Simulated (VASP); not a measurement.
# PbF2: energy against strain

PbF2 (fluorite, Fm-3m, 17.071 Å³/atom and stress up to 0.08 GPa in the relaxed cell, cube axes along x, y and z) under an equal strain ε along x and y, with z held. PBEsol in VASP (plane waves, PAW), 600 eV, 10×10×10 Γ-centred mesh, Gaussian smearing 0.05 eV; ions are relaxed, or left where forces stay under 0.02 eV/Å, within the symmetry of each cell.

Here s stands for strain and y for E less E0.

| strain (%) | E less E0 (meV/atom) |
|---|---|
| -3.00 | ? |
| -1.50 | 5.06 |
| -1.00 | 2.40 |
| -0.50 | 0.74 |
| 0.00 | 0.00 |
| 0.50 | 0.22 |
| 1.00 | 1.31 |

Task: Fit y against s with a parabola, and predict the withheld value at s = -3.00.

Result: Least squares gives y = -0.001 - 0.5492·s + 1.8764·s². Residuals (row less fit): 0.015, -0.025, -0.003, 0.001, 0.026, -0.016; standard error 0.025 (degrees of freedom: 3). Twice the quadratic coefficient over the volume, 2 × 1.8764 meV × 10⁴ × 0.1602 / 17.071 Å³, is the elastic constants 2(C11 + C12) = 352 ± 3 GPa (± standard error of the fit, which holds the terms cut off). At the withheld row, y = -0.001 - 0.5492 × (-3.0) + 1.8764 × (-3.0)² = 18.534 meV/atom. The calculation gives 19.25 meV/atom, 0.716 meV/atom above the prediction (3.7 % of the range of y in the table). The row lies outside the fitted rows, so this is an extrapolation. From the scatter of the fitted rows alone, a prediction at this place has a standard error of 0.118 meV/atom, so the miss is 6.1 times that.

A polynomial of degree 3 through the 11 other runs of the series gives 19.24 there, so most of the miss is curvature that the fit leaves out. Spin-orbit coupling is left out, which can shift these values for the heavy elements here. PbF2 is here the β form. Rows are the converged runs of the series near zero and its far end, less any whose ions stayed unrelaxed beside relaxed ones; series whose fitted rows scatter by over a few per cent of the range, as at a crossing or softening among them, aren't shown in this form. Most that stay on the fit to the last digits aren't either.
